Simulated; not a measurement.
Starting geometry of a relaxation of a model of amorphous Si33N44 on rock-salt TiN (001), as a machine-learned potential (CHGNet) left it. It is a model cell: composition and starting density were chosen by hand.

```yaml
crystal:
  lattice:
    - [9.00904, 0.00000, 0.00000]
    - [0.00000, 9.00904, 0.00000]
    - [0.00000, 0.00000, 20.08333]
  atoms:
    - { symbol: N, position: [0.17022, 0.17510, 0.01203] }
    - { symbol: N, position: [0.17015, 0.49359, 0.99048] }
    - { symbol: N, position: [0.16870, 0.84695, 0.01601] }
    - { symbol: N, position: [0.50422, 0.17476, 0.01393] }
    - { symbol: N, position: [0.50718, 0.50703, 0.99281] }
    - { symbol: N, position: [0.52415, 0.84873, 0.97306] }
    - { symbol: N, position: [0.83857, 0.17037, 0.01256] }
    - { symbol: N, position: [0.84214, 0.50651, 0.99519] }
    - { symbol: N, position: [0.84213, 0.83850, 0.00995] }
    - { symbol: N, position: [0.00240, 0.00892, 0.11458] }
    - { symbol: N, position: [0.00241, 0.34304, 0.11478] }
    - { symbol: N, position: [0.00280, 0.67353, 0.11426] }
    - { symbol: N, position: [0.33694, 0.00775, 0.11545] }
    - { symbol: N, position: [0.33542, 0.34404, 0.11483] }
    - { symbol: N, position: [0.33685, 0.67462, 0.11172] }
    - { symbol: N, position: [0.66819, 0.00695, 0.11484] }
    - { symbol: N, position: [0.66931, 0.34321, 0.11713] }
    - { symbol: N, position: [0.66785, 0.67549, 0.11014] }
    - { symbol: N, position: [0.16678, 0.17761, 0.22457] }
    - { symbol: N, position: [0.16555, 0.50939, 0.22245] }
    - { symbol: N, position: [0.16685, 0.84058, 0.22451] }
    - { symbol: N, position: [0.49891, 0.17841, 0.22454] }
    - { symbol: N, position: [0.50109, 0.50741, 0.22327] }
    - { symbol: N, position: [0.49859, 0.83990, 0.22156] }
    - { symbol: N, position: [0.83089, 0.17745, 0.22617] }
    - { symbol: N, position: [0.83340, 0.50814, 0.22367] }
    - { symbol: N, position: [0.83335, 0.84400, 0.22293] }
    - { symbol: N, position: [0.01006, 0.01194, 0.32175] }
    - { symbol: N, position: [0.99767, 0.34313, 0.32866] }
    - { symbol: N, position: [0.99909, 0.67947, 0.32847] }
    - { symbol: N, position: [0.32654, 0.00747, 0.32831] }
    - { symbol: N, position: [0.32818, 0.34280, 0.32800] }
    - { symbol: N, position: [0.33363, 0.67250, 0.32607] }
    - { symbol: N, position: [0.65029, 0.00729, 0.32463] }
    - { symbol: N, position: [0.67612, 0.35478, 0.35978] }
    - { symbol: N, position: [0.67153, 0.67168, 0.32251] }
    - { symbol: Ti, position: [0.00627, 0.00494, 0.00080] }
    - { symbol: Ti, position: [0.00958, 0.33487, 0.01458] }
    - { symbol: Ti, position: [0.01114, 0.67952, 0.01480] }
    - { symbol: Ti, position: [0.32658, 0.01842, 0.00558] }
    - { symbol: Ti, position: [0.33704, 0.33724, 0.01572] }
    - { symbol: Ti, position: [0.33898, 0.68974, 0.00202] }
    - { symbol: Ti, position: [0.67786, 0.01164, 0.01329] }
    - { symbol: Ti, position: [0.67217, 0.32616, 0.01524] }
    - { symbol: Ti, position: [0.67752, 0.68306, 0.00902] }
    - { symbol: Ti, position: [0.16840, 0.17339, 0.11778] }
    - { symbol: Ti, position: [0.17018, 0.50955, 0.11592] }
    - { symbol: Ti, position: [0.17059, 0.84316, 0.11723] }
    - { symbol: Ti, position: [0.50076, 0.17383, 0.11816] }
    - { symbol: Ti, position: [0.50169, 0.51035, 0.11514] }
    - { symbol: Ti, position: [0.50056, 0.84177, 0.12029] }
    - { symbol: Ti, position: [0.83753, 0.17416, 0.11848] }
    - { symbol: Ti, position: [0.83585, 0.50903, 0.11572] }
    - { symbol: Ti, position: [0.83719, 0.84309, 0.11620] }
    - { symbol: Ti, position: [0.00194, 0.01133, 0.22152] }
    - { symbol: Ti, position: [0.00017, 0.34416, 0.22484] }
    - { symbol: Ti, position: [0.99998, 0.67372, 0.22302] }
    - { symbol: Ti, position: [0.33024, 0.00929, 0.22381] }
    - { symbol: Ti, position: [0.33083, 0.34330, 0.22363] }
    - { symbol: Ti, position: [0.33220, 0.67262, 0.22145] }
    - { symbol: Ti, position: [0.66323, 0.01078, 0.22263] }
    - { symbol: Ti, position: [0.66748, 0.34506, 0.21993] }
    - { symbol: Ti, position: [0.66868, 0.67330, 0.22120] }
    - { symbol: Ti, position: [0.15679, 0.18021, 0.34094] }
    - { symbol: Ti, position: [0.16786, 0.50862, 0.33628] }
    - { symbol: Ti, position: [0.16272, 0.84462, 0.33023] }
    - { symbol: Ti, position: [0.47560, 0.17278, 0.33018] }
    - { symbol: Ti, position: [0.49769, 0.51163, 0.32873] }
    - { symbol: Ti, position: [0.49362, 0.82693, 0.32899] }
    - { symbol: Ti, position: [0.83852, 0.17523, 0.32995] }
    - { symbol: Ti, position: [0.83788, 0.52229, 0.33908] }
    - { symbol: Ti, position: [0.83488, 0.85048, 0.32464] }
    - { symbol: Si, position: [0.31971, 0.50975, 0.49226] }
    - { symbol: Si, position: [0.67567, 0.60196, 0.64739] }
    - { symbol: Si, position: [0.28734, 0.73877, 0.83067] }
    - { symbol: Si, position: [0.04229, 0.04060, 0.60723] }
    - { symbol: Si, position: [0.79391, 0.50025, 0.52510] }
    - { symbol: Si, position: [0.68541, 0.70954, 0.80797] }
    - { symbol: Si, position: [0.35566, 0.31500, 0.79052] }
    - { symbol: Si, position: [0.60680, 0.28150, 0.68749] }
    - { symbol: Si, position: [0.98979, 0.01557, 0.45883] }
    - { symbol: Si, position: [0.20686, 0.82694, 0.52318] }
    - { symbol: Si, position: [0.52917, 0.69119, 0.48407] }
    - { symbol: Si, position: [0.19861, 0.50835, 0.89115] }
    - { symbol: Si, position: [0.03673, 0.65158, 0.46330] }
    - { symbol: Si, position: [0.93399, 0.33355, 0.65109] }
    - { symbol: Si, position: [0.38689, 0.36100, 0.63279] }
    - { symbol: Si, position: [0.18638, 0.03540, 0.85080] }
    - { symbol: Si, position: [0.00881, 0.29321, 0.80478] }
    - { symbol: Si, position: [0.51466, 0.82431, 0.73232] }
    - { symbol: Si, position: [0.50530, 0.00822, 0.64402] }
    - { symbol: Si, position: [0.74161, 0.15463, 0.56640] }
    - { symbol: Si, position: [0.50780, 0.93172, 0.89439] }
    - { symbol: Si, position: [0.18013, 0.85653, 0.70873] }
    - { symbol: Si, position: [0.74978, 0.85698, 0.56678] }
    - { symbol: Si, position: [0.98500, 0.66524, 0.62192] }
    - { symbol: Si, position: [0.82992, 0.47124, 0.90933] }
    - { symbol: Si, position: [0.18093, 0.20784, 0.53420] }
    - { symbol: Si, position: [0.53655, 0.46726, 0.90847] }
    - { symbol: Si, position: [0.67779, 0.20956, 0.83702] }
    - { symbol: Si, position: [0.82783, 0.90097, 0.70906] }
    - { symbol: Si, position: [0.85866, 0.99579, 0.84764] }
    - { symbol: Si, position: [0.60719, 0.32885, 0.44131] }
    - { symbol: Si, position: [0.63737, 0.00564, 0.41450] }
    - { symbol: Si, position: [0.15438, 0.51513, 0.72959] }
    - { symbol: N, position: [0.34173, 0.02174, 0.90046] }
    - { symbol: N, position: [0.66803, 0.66862, 0.54926] }
    - { symbol: N, position: [0.35486, 0.69893, 0.52087] }
    - { symbol: N, position: [0.89153, 0.00304, 0.54836] }
    - { symbol: N, position: [0.85676, 0.17217, 0.80639] }
    - { symbol: N, position: [0.87278, 0.50181, 0.61043] }
    - { symbol: N, position: [0.87017, 0.56541, 0.45335] }
    - { symbol: N, position: [0.61489, 0.99662, 0.57099] }
    - { symbol: N, position: [0.83196, 0.83921, 0.79311] }
    - { symbol: N, position: [0.45912, 0.18758, 0.64988] }
    - { symbol: N, position: [0.19795, 0.58096, 0.80572] }
    - { symbol: N, position: [0.27084, 0.68796, 0.91069] }
    - { symbol: N, position: [0.06343, 0.70597, 0.54868] }
    - { symbol: N, position: [0.99936, 0.39351, 0.72867] }
    - { symbol: N, position: [0.81951, 0.76944, 0.64298] }
    - { symbol: N, position: [0.52746, 0.15778, 0.43294] }
    - { symbol: N, position: [0.20629, 0.00353, 0.56334] }
    - { symbol: N, position: [0.05532, 0.23113, 0.60227] }
    - { symbol: N, position: [0.30236, 0.36286, 0.55232] }
    - { symbol: N, position: [0.37342, 0.40322, 0.87141] }
    - { symbol: N, position: [0.69657, 0.60279, 0.87765] }
    - { symbol: N, position: [0.01793, 0.96431, 0.68503] }
    - { symbol: N, position: [0.30608, 0.40435, 0.71099] }
    - { symbol: N, position: [0.49422, 0.80135, 0.82078] }
    - { symbol: N, position: [0.10743, 0.16786, 0.45629] }
    - { symbol: N, position: [0.11615, 0.67573, 0.68424] }
    - { symbol: N, position: [0.82648, 0.02596, 0.41742] }
    - { symbol: N, position: [0.18815, 0.20800, 0.80801] }
    - { symbol: N, position: [0.61779, 0.65724, 0.72869] }
    - { symbol: N, position: [0.56390, 0.44468, 0.64212] }
    - { symbol: N, position: [0.67099, 0.03274, 0.87833] }
    - { symbol: N, position: [0.01857, 0.00082, 0.89390] }
    - { symbol: N, position: [0.63846, 0.96187, 0.70707] }
    - { symbol: N, position: [0.68110, 0.33490, 0.90301] }
    - { symbol: N, position: [0.49826, 0.50104, 0.45328] }
    - { symbol: N, position: [0.00213, 0.41628, 0.87598] }
    - { symbol: N, position: [0.09922, 0.84707, 0.44560] }
    - { symbol: N, position: [0.55130, 0.26586, 0.77476] }
    - { symbol: N, position: [0.20309, 0.88748, 0.79301] }
    - { symbol: N, position: [0.77481, 0.22199, 0.64926] }
    - { symbol: N, position: [0.17377, 0.52795, 0.43903] }
    - { symbol: N, position: [0.72520, 0.31722, 0.51453] }
    - { symbol: N, position: [0.37205, 0.87611, 0.67820] }
    - { symbol: N, position: [0.56552, 0.83365, 0.43216] }
```

These are PBE, scalar-relativistic without spin-orbit coupling (plane waves to 420 eV, PAW) values and carry that method's errors. Sampling: a 2×2×1 Γ-centred mesh; Fermi-Dirac width 0.1 eV; no spin polarisation. The cell may change along c alone.

Cut-offs for bonds: N-N 1.70 Å, N-Ti 2.78 Å, N-Si 2.20 Å, Ti-Ti 3.12 Å, Ti-Si 2.78 Å, Si-Si 2.60 Å. Two cations that share two anions don't count as bonded, nor two that share one unless they lie closer than Ti-Ti 3.04 Å, Ti-Si 2.71 Å, Si-Si 2.38 Å.

Problem. What does the relaxation do?

Solution. The energy falls by 20 meV/atom in 37 steps, and the largest force component goes from 1.38 to 0.018 eV/Å. The run converged. The volume changes by -3.2 %, to 1578.1 Å³ (the energy change holds a step of up to some meV/atom where a fresh plane-wave basis is taken at the new cell). Stress components of up to 4.8 GPa stay. Mean coordination at one set of cut-offs (metal atoms count anions alone where O, N, F or Cl are present; crystal and film together): N 4.31 to 4.36, Ti 5.86 to 5.97, Si 4.06 to 4.06.

Problem. Which 12 atoms move most, and how (Å, apart from the cell's own change and a common shift)?

Solution. 
```
atom      dx     dy     dz
-----  -----  -----  -----
N117    0.80  -0.42  -0.11
Si95    0.28   0.02  -0.43
N107   -0.22  -0.39   0.09
Si99   -0.20   0.25  -0.05
N109    0.15   0.27   0.02
N125   -0.08  -0.26   0.09
Si91   -0.03  -0.01  -0.24
N143   -0.08  -0.21   0.05
Si104  -0.06   0.03   0.21
N113    0.12   0.04  -0.17
N135    0.06  -0.12   0.17
Si80    0.01  -0.20   0.05
```
